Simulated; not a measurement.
# Response to strain in GaCuSe2

Start from GaCuSe2 in the chalcopyrite structure (space group I-42d, No. 122).

```
CELL_PARAMETERS angstrom
     -2.78502     2.78502     5.53739
      2.78502    -2.78502     5.53739
      2.78502     2.78502    -5.53739
ATOMIC_POSITIONS crystal
  Ga 0.50000 0.50000 0.00000
  Ga 0.25000 0.75000 0.50000
  Cu 0.00000 0.00000 0.00000
  Cu 0.75000 0.25000 0.50000
  Se 0.87500 0.88320 0.50820
  Se 0.11680 0.62500 0.99180
  Se 0.37500 0.36680 0.49180
  Se 0.63320 0.12500 0.00820
```

Strains are applied to the cell and any free atomic positions relax.

Level of theory: PBEsol/PAW, spin-orbit coupling left out.

```csv
isotropic strain (%),band gap (eV)
-3,0.53
-2.25,?
-1.5,0.32
-0.75,0.22
0,0.12
```

Fit E_g = E₀ + Dε (ε in %) to the rows shown and predict the withheld row.

Least squares on the printed values gives E₀ = 0.12 eV, D = -137 meV per % of strain (largest residual 0.00 eV); this predicts 0.43 eV, and the run gives 0.42 eV, in agreement.

Whether these cells are dynamically stable was not tested. All final runs are without spin polarisation. The zero or small gap of GaCuSe2 can change with the level of theory.
